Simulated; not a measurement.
We consider MgO (P6₃mc, No. 186, 4 atoms in the cell; start mp-549706; a measured phase of this formula has another space group), described by PBEsol (plane waves, PAW).

Settings: plane-wave cutoff 520 eV, 12×12×8 k mesh (along the axes of the cell as run), perturbation theory, scalar-relativistic PAW data made under PBE.

Cell (relaxed at this level):

```
MgO
1.0
    3.30276     0.00000     0.00000
   -1.65138     2.86027     0.00000
    0.00000     0.00000     5.02086
Mg O
2 2
Direct
  0.33333   0.66667   0.00376
  0.66667   0.33333   0.50376
  0.33333   0.66667   0.40084
  0.66667   0.33333   0.90084
```

Give the computed electronic dielectric constant ε∞ (mean over three axes) and static dielectric constant (mean over three axes).


electronic dielectric constant ε∞ (mean over three axes): 3.06
static dielectric constant (mean over three axes): 6.17

Note: the relaxation kept the start's symmetry. The phonons computed at Γ, M, K, A, L and H show no imaginary mode, so the cell is stable against small distortions at these points.

The result took about 12 core-minutes (a rough figure).

A start named mp-… is a Materials Project structure, which need not be a measured phase.
